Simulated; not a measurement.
The parent structure is GaAs in the zinc blende structure (space group F-43m, No. 216; a = 5.746 Å). Axes: x, y, z lie along the cube axes.

Calculations: PBE, no spin-orbit coupling, earlier PAW set.

For the base:

| Property | Result |
|---|---|
| Band gap | 0.16 eV |

Now apply this change: a free-standing slab of 4 layers (8 atoms, 2 a layer) is cut normal to [110], with 15 Å of vacuum and the in-plane cell held at bulk.

**Question.** Predict the new band gap.

**Answer.** The band gap goes up by 0.93 eV (0.16 eV → 1.09 eV).

**Question.** Predict the new excess energy per area of both faces.

**Answer.** The excess energy per area of both faces (slab less bulk energy over the cell's area: twice a surface energy) amounts to 1.11 J/m².

**Question.** What does the calculation give for the gap character after the change?

**Answer.** The gap character comes out as indirect, Γ → Γ–X (83 % along).

The excess energy carries the mismatch between the slab's and the bulk's meshes. Whether these cells are dynamically stable was not tested. A zero or small gap of GaAs can be the functional's error rather than a property of the material. Labels are those of the standard path for the cell's own space group.
